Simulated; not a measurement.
SnO$_{2}$ under load (space group P4_2/mnm), r2SCAN, rigid bands. Condition of this run: hydrostatic pressure of 8 GPa (compression positive) (the target of the relaxation). Band gap 2.11 eV, N_c = 2.65e18 cm⁻³ and N_v = 4.64e19 cm⁻³ at 300 K, conductivity masses along z (a = (4.69, 0.00, 0.00) Å; b = (0.00, 4.69, 0.00) Å; c = (0.00, 0.00, 3.19) Å) of 0.212 mₑ (electrons) and 1.83 mₑ (holes). Take k_BT = 0.02585 eV.

Q: Find the intrinsic carrier density and the intrinsic Fermi level.

A: n_i = √(N_c N_v) exp(−E_g/2k_BT) = 1.11e19 × exp(−40.81) = 2.1e1 cm⁻³. The level lies (k_BT/2) ln(N_v/N_c) = 37 meV from mid-gap (positive towards the conduction band). Each 0.1 eV added to the gap lowers n_i by a factor of 6.9.

Q: What built-in voltage has an abrupt junction with N_A = 1e17 and N_D = 1e17 cm⁻³, all dopants ionised?

A: V_bi = E_g/e − (k_BT/e) ln(N_c N_v/(N_A N_D)) = 2.11 − 0.02585 × 9.42 = 1.87 V, for the computed gap.

Q: What thermal injection velocity √(2k_BT/πm) limits a ballistic channel along the direction named?

A: 1.17e7 cm/s for electrons and 3.98e6 cm/s for holes, a ratio of √(m_h/m_e) = 2.94, for dilute carriers.

Rigid bands with the computed gap; masses take one relaxation time for all states. Spin-orbit coupling is left out; where it splits the top of the valence band, N_v and the p-type Seebeck coefficient come out somewhat high without it. Geometry: cell and atoms relaxed with PBEsol.
